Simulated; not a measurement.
System: interstitial H in Ga2S3 (Cc) (charge state +1). These are PBE, PAW (plane waves to 420 eV) values and carry that method's errors.

Settings: 80 host sites, the relaxed PBE lattice, the Γ point alone, smearing 0.01 eV, spin-restricted, no image-charge correction. Static, classical nuclei. The charge state is imposed; whether it is stable for some Fermi level was not computed. Sites that were not tried may lie lower.

Image 2 of the converged band (H moves alone to another site), 0.079 eV above the start, with the true forces in eV/Å:

```xyz
81
Lattice="11.439 0.000 0.020 0.000 13.101 0.000 -7.382 0.000 12.190" Properties=species:S:1:pos:R:3:forces:R:3 pbc="T T T"
Ga     7.728     0.424     2.339    0.0004   -0.0005    0.0015
Ga     4.027     0.419     8.412   -0.0028    0.0030   -0.0016
Ga     7.723     6.978     2.348   -0.0008    0.0023    0.0026
Ga     3.932     7.056     8.337    0.0525   -0.0502    0.0065
Ga     5.866     6.133     5.381   -0.0038   -0.0048    0.0067
Ga     2.098     5.997    11.422   -0.0370   -0.0399   -0.0298
Ga     5.870    12.687     5.375   -0.0007    0.0012    0.0020
Ga     2.195    12.627    11.460   -0.0015    0.0034   -0.0035
Ga     9.576     3.910     2.294    0.0016    0.0013   -0.0007
Ga     5.863     3.912     8.430    0.0060    0.0276   -0.0227
Ga     9.590    10.465     2.295   -0.0025   -0.0016    0.0058
Ga     5.923    10.511     8.353    0.0066    0.0037   -0.0003
Ga     7.728     2.630     5.351   -0.0054    0.0030   -0.0012
Ga     4.057     2.554    11.439    0.0094   -0.0050   -0.0131
Ga     7.737     9.179     5.331   -0.0018    0.0003    0.0001
Ga     4.079     9.220    11.368    0.0126    0.0463   -0.0259
S      5.734     5.985     3.050   -0.0004    0.0011   -0.0019
S      2.001     5.984     9.092   -0.0007   -0.0027    0.0057
S      5.729    12.554     3.048    0.0020   -0.0004   -0.0007
S      2.028    12.550     9.134    0.0001   -0.0042   -0.0049
S      3.864     0.549     6.089    0.0016   -0.0009    0.0000
S      0.213     0.509    12.192    0.0020   -0.0048   -0.0029
S      3.843     7.128     6.037   -0.0013   -0.0022   -0.0072
S      0.222     7.097    12.182    0.0052    0.0008    0.0020
S      7.691     2.694     3.008    0.0019   -0.0030   -0.0027
S      3.985     2.687     9.108    0.0066   -0.0047   -0.0068
S      7.698     9.235     2.992   -0.0010    0.0047   -0.0079
S      3.993     9.290     9.053    0.0000   -0.0205   -0.0014
S      5.849     3.892     6.094   -0.0040   -0.0166   -0.0225
S      2.150     3.786    12.132    0.0036   -0.0071    0.0009
S      5.855    10.423     6.031   -0.0001   -0.0030    0.0006
S      2.178    10.329    12.135    0.0044   -0.0091    0.0001
S     11.334     0.542     0.176   -0.0020    0.0002   -0.0018
S      7.612     0.621     6.285    0.0042   -0.0031   -0.0064
S     11.484     6.983    -0.144    0.0183   -0.0115   -0.0069
S      7.615     7.165     6.268    0.0094   -0.0021   -0.0164
S      9.567     5.990     3.086    0.0066    0.0009   -0.0160
S      5.726     6.032     9.264    0.0171   -0.0332   -0.0539
S      9.488    12.485     3.210    0.0051    0.0015   -0.0058
S      5.779    12.503     9.322   -0.0029   -0.0088    0.0023
Ga     1.996     3.695     2.333   -0.0008   -0.0066    0.0008
Ga    -1.697     3.707     8.397   -0.0068   -0.0035    0.0048
Ga     2.008    10.249     2.333    0.0024    0.0027    0.0078
Ga    -1.683    10.261     8.401    0.0011   -0.0010   -0.0035
Ga     0.146     2.835     5.366    0.0009    0.0015    0.0007
Ga    -3.514     2.839    11.483   -0.0023    0.0046   -0.0075
Ga     0.145     9.380     5.355   -0.0006   -0.0026    0.0044
Ga    -3.509     9.399    11.446    0.0082   -0.0045   -0.0037
Ga     3.873     0.649     2.269   -0.0013    0.0007   -0.0008
Ga     0.168     0.656     8.362   -0.0004   -0.0006    0.0044
Ga     3.879     7.197     2.267    0.0046   -0.0012    0.0012
Ga     0.130     7.204     8.341    0.0001    0.0046   -0.0033
Ga     1.986     5.889     5.294    0.0085   -0.0010   -0.0023
Ga    -1.660     5.889    11.397   -0.0009    0.0003   -0.0008
Ga     2.013    12.440     5.312   -0.0041    0.0023    0.0047
Ga    -1.658    12.441    11.405   -0.0024    0.0006   -0.0040
S     -0.005     2.714     3.032    0.0034   -0.0016    0.0005
S     -3.702     2.757     9.153   -0.0034   -0.0042   -0.0090
S      0.005     9.248     3.009    0.0017   -0.0025   -0.0026
S     -3.687     9.285     9.119   -0.0004   -0.0032   -0.0054
S     -1.849     3.836     6.072   -0.0005   -0.0025   -0.0010
S     -5.544     3.783    12.182   -0.0005   -0.0016    0.0005
S     -1.843    10.377     6.069    0.0007    0.0010   -0.0011
S     -5.522    10.349    12.177    0.0077    0.0017    0.0023
S      1.984     5.963     2.958    0.0036   -0.0015   -0.0031
S     -1.735     5.963     9.068    0.0000   -0.0023   -0.0020
S      1.985    12.508     2.974    0.0010    0.0029   -0.0029
S     -1.710    12.513     9.072   -0.0017    0.0004    0.0003
S      0.128     0.580     6.028    0.0021   -0.0037   -0.0019
S     -3.537     0.583    12.123    0.0014    0.0035   -0.0037
S      0.103     7.123     6.008    0.0020   -0.0013    0.0027
S     -3.526     7.140    12.117    0.0016    0.0013   -0.0010
S      5.606     3.899     0.183    0.0012   -0.0022   -0.0030
S      1.913     3.875     6.223   -0.0001    0.0003    0.0032
S      5.606    10.436     0.165    0.0002    0.0027    0.0014
S      1.905    10.415     6.225    0.0038   -0.0031   -0.0039
S      3.759     2.664     3.199    0.0027    0.0001    0.0009
S      0.035     2.663     9.311    0.0065    0.0007   -0.0054
S      3.775     9.214     3.188    0.0018    0.0017    0.0010
S      0.060     9.208     9.289    0.0017   -0.0001    0.0018
H      0.785     6.416    -1.359   -0.1516    0.1559    0.2566
```
